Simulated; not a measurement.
Related cells compared by their Bader charge of Sb.

Cell A: a supercell of 72 sites of GaN (wurtzite, P6₃mc) with Sb on a Ga site (4 N at 2.17–2.35 Å); spin state with PBE: run without spin, k-point mesh 3×3×2.
```xyz
72
Lattice="9.6551 0.0000 0.0000 -4.8276 8.3616 0.0000 0.0000 0.0000 10.4863" Properties=species:S:1:pos:R:3 pbc="T T T"
Ga     1.6092     0.9234     2.6152
Ga    -0.0155     1.8357     5.2337
N      1.6092     0.9299     4.5935
N      0.0022     1.8318     1.9591
Ga     1.6092     0.9316     7.8531
Ga    -0.0043     1.8341    10.4861
N      1.6092     0.9262     9.8229
N     -0.0012     1.8671     7.2097
Ga    -0.0222     3.7034     2.5245
Ga    -1.6364     4.6431     5.2337
N     -0.1266     3.6431     4.4762
N     -1.6309     4.6604     1.9591
Ga    -0.0335     3.6969     7.9482
Ga    -1.6322     4.6536    10.4861
N     -0.0398     3.6933     9.9064
N     -1.6020     4.6398     7.2097
Ga    -1.6141     6.5063     2.6152
Ga    -3.2184     7.4325     5.2377
N     -1.6084     6.5030     4.5935
N     -3.2184     7.4325     1.9668
Ga    -1.6070     6.5022     7.8531
Ga    -3.2184     7.4325    10.4745
N     -1.6116     6.5049     9.8229
N     -3.2184     7.4325     7.2070
Ga     4.8284     0.9295     2.6186
Ga     3.2339     1.8357     5.2337
N      4.8305     0.9308     4.5911
N      3.2162     1.8318     1.9591
Ga     4.8288     0.9298     7.8532
Ga     3.2227     1.8341    10.4861
N      4.8298     0.9304     9.8217
N      3.2196     1.8671     7.2097
Ga     3.2406     3.7034     2.5245
Sb     1.6092     4.6453     5.2955
N      3.3450     3.6431     4.4762
N      1.6092     4.6453     1.9486
Ga     3.2519     3.6969     7.9482
Ga     1.6092     4.6453    10.4245
N      3.2582     3.6933     9.9064
N      1.6092     4.6453     7.6451
Ga     1.6092     6.5291     2.5245
Ga    -0.0117     7.4572     5.2337
N      1.6092     6.6497     4.4762
N     -0.0239     7.4438     1.9591
Ga     1.6092     6.5422     7.9482
Ga    -0.0187     7.4483    10.4861
N      1.6092     6.5494     9.9064
N      0.0084     7.4291     7.2097
Ga     8.0451     0.9295     2.6186
Ga     6.4367     1.8581     5.2356
N      8.0430     0.9308     4.5911
N      6.4367     1.8581     1.9667
Ga     8.0447     0.9298     7.8532
Ga     6.4367     1.8581    10.4747
N      8.0437     0.9304     9.8217
N      6.4367     1.8581     7.2068
Ga     6.4367     3.7153     2.6186
Ga     4.8547     4.6431     5.2337
N      6.4367     3.7128     4.5911
N      4.8493     4.6604     1.9591
Ga     6.4367     3.7148     7.8532
Ga     4.8505     4.6536    10.4861
N      6.4367     3.7137     9.8217
N      4.8204     4.6398     7.2097
Ga     4.8325     6.5063     2.6152
Ga     3.2301     7.4572     5.2337
N      4.8268     6.5030     4.5935
N      3.2423     7.4438     1.9591
Ga     4.8254     6.5022     7.8531
Ga     3.2370     7.4483    10.4861
N      4.8300     6.5049     9.8229
N      3.2100     7.4291     7.2097
```

Cell B: a supercell of 72 sites of GaN (wurtzite, P6₃mc) with Sb on a N site (4 Ga at 2.37–2.39 Å); spin state with PBE: run without spin, k-point mesh 3×3×2.
```xyz
72
Lattice="9.6551 0.0000 0.0000 -4.8276 8.3616 0.0000 0.0000 0.0000 10.4863" Properties=species:S:1:pos:R:3 pbc="T T T"
Ga     1.6248     0.9317     2.6124
Ga     0.0035     1.8601     5.2383
N      1.5730     0.8659     4.5903
N      0.0024     1.8595     1.9958
Ga     1.5711     0.9055     7.8954
Ga    -0.0093     1.8528    10.5115
N      1.5717     0.9102     9.8394
N     -0.0027     1.8566     7.2134
Ga     0.0101     3.7284     2.6124
Ga    -1.6092     4.6487     5.2440
N     -0.0728     3.7165     4.5903
N     -1.6092     4.6486     1.9821
Ga    -0.0394     3.6950     7.8954
Ga    -1.6092     4.6485    10.5090
N     -0.0351     3.6932     9.8394
N     -1.6092     4.6521     7.2177
Ga    -1.6092     6.5035     2.6248
Ga    -3.2155     7.4308     5.2440
N     -1.6092     6.5035     4.6026
N     -3.2156     7.4309     1.9821
Ga    -1.6092     6.5035     7.8782
Ga    -3.2156     7.4309    10.5090
N     -1.6092     6.5035     9.8478
N     -3.2125     7.4291     7.2177
Ga     4.8120     0.9317     2.6124
Ga     3.2184     1.5247     5.3984
N      4.8637     0.8659     4.5903
N      3.2184     1.7796     1.8268
Ga     4.8657     0.9055     7.8954
Ga     3.2184     1.8048    10.3711
N      4.8650     0.9102     9.8394
N      3.2184     1.7883     7.3332
Ga     3.2184     3.7163     2.1041
Ga     1.3204     4.8121     5.3984
Sb     3.2184     3.7163     4.4979
N      1.5412     4.6846     1.8268
Ga     3.2184     3.7163     7.8089
Ga     1.5630     4.6720    10.3711
N      3.2184     3.7163     9.8128
N      1.5487     4.6802     7.3332
Ga     1.6037     6.4886     2.6124
Ga    -0.0029     7.4308     5.2440
N      1.5726     6.5663     4.5903
N     -0.0028     7.4309     1.9821
Ga     1.6079     6.5482     7.8954
Ga    -0.0028     7.4309    10.5090
N      1.6116     6.5453     9.8394
N     -0.0059     7.4291     7.2177
Ga     8.0459     0.9291     2.6452
Ga     6.4333     1.8601     5.2383
N      8.0459     0.9291     4.6088
N      6.4344     1.8595     1.9958
Ga     8.0459     0.9291     7.8669
Ga     6.4461     1.8528    10.5115
N      8.0459     0.9291     9.8477
N      6.4395     1.8566     7.2134
Ga     6.4267     3.7284     2.6124
Ga     5.1164     4.8121     5.3984
N      6.5095     3.7165     4.5903
N      4.8956     4.6846     1.8268
Ga     6.4762     3.6950     7.8954
Ga     4.8738     4.6720    10.3711
N      6.4718     3.6932     9.8394
N      4.8880     4.6802     7.3332
Ga     4.8331     6.4886     2.6124
Ga     3.2184     7.4285     5.2383
N      4.8642     6.5663     4.5903
N      3.2184     7.4298     1.9958
Ga     4.8289     6.5482     7.8954
Ga     3.2184     7.4433    10.5115
N      4.8251     6.5453     9.8394
N      3.2184     7.4356     7.2134
```

Computed with an electronic-structure code (plane waves, PAW), the program's default PAW set, cutoff 420 eV. The structures are at rest with PBE, within the held lattices. Neutral cells; Fermi-Dirac smearing of at most 0.05 eV in the solids, energies taken to zero width. Larger cells are relaxed from a start prepared with the learned potential CHGNet, on a coarser mesh till forces fall under 0.03 eV/Å, which some starts already meet. No structure search was made; lower ones may exist. Spin-orbit coupling is left out. No correction for cell size. A dispersion term ran beside these levels; it doesn't touch the electrons. Electrons of density maxima off the nuclei are shared among the atoms. Mean over the atoms, with the range where they differ; positive means electrons lost.

Problem. Predict the Bader charge of Sb (e) of each cell with PBE.

Solution. 
```tsv
cell	PBE
A	1.52
B	-0.59
```

With PBE the value of A exceeds that of B by 2.11 e.

The program is a code for electronic structure.
